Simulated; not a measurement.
Thickness series in ZnTe

Consider ZnTe in the zinc blende structure (space group F-43m, No. 216; a = 6.066 Å). Axes: x, y, z lie along the cube axes.

Free-standing slabs (2 atom(s) a layer) normal to [110] with 15 Å of vacuum; in-plane cell held at bulk. The atoms were relaxed within the symmetry of the cut slab, whose mirror plane keeps the single layer, and the middle layer of slabs with an odd number of layers, flat; buckling of these layers was not tried.

Computed with PBEsol (PAW; 420 eV plane waves; without spin-orbit coupling).

Notes on the quantities. excess energy per area of both faces: slab less bulk energy over the cell's area: twice a surface energy; layer's space group: with vacuum.

| case | excess energy per area of both faces | layer's space group | band gap |
|---|---|---|---|
| base | – | – | 1.24 eV |
| 1 layer | – | Pmm2 (No. 25) | ? |
| 2 layers | 0.56 J/m² | Pmn2_1 (No. 31) | 2.32 eV |
| 3 layers | ? | Pmm2 (No. 25) | ? |
| 4 layers | ? | Pmn2_1 (No. 31) | 1.85 eV |
| 5 layers | 0.67 J/m² | Pmm2 (No. 25) | 1.72 eV |
| 6 layers | 0.67 J/m² | Pmn2_1 (No. 31) | 1.66 eV |
| 7 layers | 0.67 J/m² | Pmm2 (No. 25) | 1.60 eV |

### Question
What belongs in the blanks?

### Answer

- 1 layer, band gap: 1.42 eV
- 3 layers, excess energy per area of both faces: 0.71 J/m²
- 3 layers, band gap: 1.44 eV
- 4 layers, excess energy per area of both faces: 0.66 J/m²

The excess energy carries the mismatch between the slab's and the bulk's meshes. Spin-orbit coupling, missing from the scalar runs, can matter with Te. Whether these cells are dynamically stable was not tested.
